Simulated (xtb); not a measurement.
xtb 6.7.1, GFN2-xTB: Ta(NtBu)(Cl)2(OiPr) (CC(C)[O][Ta]([Cl])([Cl])=[N]C(C)(C)C), 28 atoms. The geometry is a generated start, not checked to be a minimum at this level.

```json
{
 "run_flags": "--grad",
 "method": "GFN2-xTB",
 "--acc": "1 (default)",
 "--etemp (K)": "300 (default)",
 "basis_functions": "82",
 "valence_electrons": "74"
}
```

```xyz
28

Ta    -0.9120     0.1318     1.6640
N      0.4971     0.8881     0.8745
C      1.5585     1.4629     0.1415
C      1.0086     2.6464    -0.6753
C      2.6348     1.9644     1.1214
C      2.1618     0.4074    -0.8015
H      1.8012     3.1118    -1.2543
H      0.2285     2.2940    -1.3451
H      0.5771     3.3794     0.0012
H      3.4657     2.4102     0.5816
H      2.1999     2.7045     1.7878
H      2.9972     1.1324     1.7190
H      3.0034     0.8215    -1.3490
H      2.4964    -0.4456    -0.2171
H      1.4044     0.0731    -1.5049
Cl    -0.0876    -1.0316     3.4173
Cl    -2.0353     1.8033     2.6850
O     -2.0271    -0.9167     0.6767
C     -2.4140    -1.6900    -0.4055
C     -2.5973    -3.1473     0.0366
C     -1.3595    -1.5755    -1.5110
H     -3.3789    -1.3031    -0.7801
H     -1.6647    -3.5167     0.4604
H     -2.8747    -3.7644    -0.8137
H     -3.3774    -3.2163     0.7904
H     -1.2735    -0.5351    -1.8171
H     -0.3983    -1.9028    -1.1159
H     -1.6343    -2.1862    -2.3670
```

Charge 0 and multiplicity 1 are set for this test and not shown to be the ground state.

One run each on 1 thread. Values of broydamp tried: 0.02, 0.05, 0.1, 0.2, 0.4 (default), 0.6, 0.8, 1.

How does the count of SCC iterations change with broydamp, and where is it least?

Fewest SCC iterations, within one of each other: 0.4 (default) with 16, 0.6 with 17. The count rises to 27 at 0.02. All converge to one solution.

| broydamp | SCC iterations | end |
|---|---|---|
| 0.02 | 27 | same solution |
| 0.05 | 23 | same solution |
| 0.1 | 20 | same solution |
| 0.2 | 18 | same solution |
| 0.4 (default) | 16 | same solution |
| 0.6 | 17 | same solution |
| 0.8 | 18 | same solution |
| 1 | 19 | same solution |
